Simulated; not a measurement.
## Fluorite HgF₂

Calculation: PBEsol (plane waves, PAW).

Settings: plane-wave cutoff 500 eV, 10×10×10 k mesh, gaussian smearing 0.02 eV, scalar-relativistic PAW data made under PBE.

Cell: relaxed at this level.

```json
{
  "equilibrium_volume_per_atom": "14.16 Å³/atom",
  "lattice_constant_a": "5.539 Å",
  "band_gap": "0.80 eV (on the SCF k mesh)"
}
```

Spin–orbit coupling is not included.

The result took about 19 core-seconds (a rough figure).
